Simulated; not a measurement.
**Short convergence ladders for the (100) slab of LiI (cut from a parent of space group no. 225; 8 atoms in the cell)**

```
CELL_PARAMETERS angstrom
      4.27807     0.00000     0.00000
     -4.27807     4.27807     0.00000
      0.00000     0.00000    23.07509
ATOMIC_POSITIONS crystal
  I  0.00000 0.00000 0.30336
  I  0.00000 0.50000 0.43445
  I  0.00000 0.00000 0.56555
  I  0.00000 0.50000 0.69664
  Li 0.00000 0.00000 0.43445
  Li 0.00000 0.50000 0.30336
  Li 0.00000 0.00000 0.69664
  Li 0.00000 0.50000 0.56555
```

Base method: PBE (plane waves, PAW).

Base settings: basis.ecutwfc = 420 eV; kpoints.mp_grid.grid = 7 7 1; hamiltonian.xc = pbe; hamiltonian.pseudopotentials = {kind: paw} (the program's default PAW files); scf.occupations.method = fermi_dirac; scf.occupations.width = 0.05 eV.

The count of work is k-points × plane waves × bands × iterations; it is no time. 

**The vacuum**

The mesh stays at the base's, so the ladder's end is converged at best in this setting alone.

Only quantities that move along the ladder and can be compared are tabulated.

| vacuum between outermost atoms (Å) | free energy less the last step's (meV/atom) | largest difference of a force vector from the last step's (eV/Å) | gap on the mesh (eV) | count of work / last |
|---|---|---|---|---|
| 3.0 | -30.32 | 0.260 | 4.194 | 0.31 |
| 4.0 | -11.56 | 0.117 | 3.899 | 0.29 |
| 5.0 | -3.02 | 0.026 | 3.780 | 0.36 |
| 6.0 | -0.85 | 0.006 | 3.768 | 0.39 |
| 7.0 | -0.22 | 0.002 | 3.800 | 0.41 |
| 8.0 | -0.05 | 0.000 | 3.855 | 0.44 |
| 10.0 | 0.00 | 0.000 | 3.939 | 0.49 |
| 12.0 | 0.00 | 0.000 | 3.970 | 0.54 |
| 14.0 | 0.00 | 0.000 | 3.979 | 0.59 |
| 17.0 | 0.00 | 0.000 | 3.982 | 0.67 |
| 20.0 | 0.00 | 0.000 | 3.982 | 0.74 |
| 25.0 | 0.00 | 0.000 | 3.982 | 0.87 |
| 30.0 | 0.00 | 0.000 | 3.982 | 1.0 |

Smallest vacuum between outermost atoms (Å) that holds the forces within 0.01 eV/Å of the last step, with all finer ones: 6.0, at 0.39 of the last step's count of work; the step before is off by 0.026 eV/Å.

Smallest vacuum between outermost atoms (Å) that holds the gap on the mesh within 0.02 eV of the last step, with all finer ones: 12.0; the step before is off by 0.043 eV.

Smallest vacuum between outermost atoms (Å) that holds the free energy within 0.5 meV/atom of the last step, with all finer ones: 7.0, at 0.41 of the last step's count of work; the step before is off by 0.85 meV/atom.

**The plane-wave cutoff**

The mesh stays at the base's, so the ladder's end is converged at best in this setting alone.

Only quantities that move along the ladder and can be compared are tabulated.

| basis.ecutwfc | free energy less the last step's (meV/atom) | largest difference of a force vector from the last step's (eV/Å) | gap on the mesh (eV) | count of work / last |
|---|---|---|---|---|
| 210 eV | 3015.75 | 0.103 | 3.945 | 0.14 |
| 250 eV | 499.53 | 0.011 | 3.964 | 0.16 |
| 295 eV | 53.07 | 0.001 | 3.974 | 0.21 |
| 355 eV | 1.57 | 0.000 | 3.979 | 0.28 |
| 420 eV | 0.56 | 0.000 | 3.979 | 0.35 |
| 505 eV | 0.14 | 0.000 | 3.979 | 0.47 |
| 630 eV | 0.05 | 0.000 | 3.979 | 0.65 |
| 840 eV | 0.00 | 0.000 | 3.979 | 1.0 |

Coarsest basis.ecutwfc that holds the free energy within 0.5 meV/atom of the last step, with all finer ones: 505 eV; the step before is off by 0.56 meV/atom.

Coarsest basis.ecutwfc that holds the gap on the mesh within 0.02 eV of the last step, with all finer ones: 250 eV, at 0.16 of the last step's count of work; the step before is off by 0.034 eV.

Coarsest basis.ecutwfc that holds the forces within 0.02 eV/Å of the last step, with all finer ones: 250 eV, at 0.16 of the last step's count of work; the step before is off by 0.10 eV/Å.

**The depth of the relaxed slab**

On a (100) slab of LiI (cut from a parent of space group no. 225; 4 atoms in the cell), and deeper slabs.

In this ladder: relax = atoms; relax.f_tol = 0.02 eV/Å.

Surface energy = (E_slab − N e_bulk)/2A, with e_bulk from the bulk crystal on its finest mesh (195 k-points); errors per atom of slab and bulk, whose meshes differ, grow with N.

The mesh stays at the base's, so the ladder's end is converged at best in this setting alone.

Only quantities that move along the ladder and can be compared are tabulated.

| atoms | surface energy (J/m²) | gap on the mesh (eV) | relaxation steps |
|---|---|---|---|
| 4 | 0.051 | 4.184 | 5 |
| 12 | 0.071 | 4.166 | 5 |
| 16 | 0.071 | 4.150 | 5 |
| 20 | 0.071 | 4.140 | 6 |

Smallest size that holds the gap on the mesh within 0.02 eV of the last step, with all finer ones: 16; the step before is off by 0.026 eV.

Smallest size that holds the surface energy within 0.01 J/m² of the last step, with all finer ones: 12; the step before is off by 0.020 J/m².

On the base run: the starting cell has typed, rounded lattice constants, without a prior relaxation at this level. The slab is cut from that crystal, and its faces are unrelaxed. Its lattice was rescaled by up to half a per cent. Spin-orbit coupling is off. Spin polarisation is off, though cut faces can carry moments; a gap of a slab can lie between surface states.

Keys are those of the program.
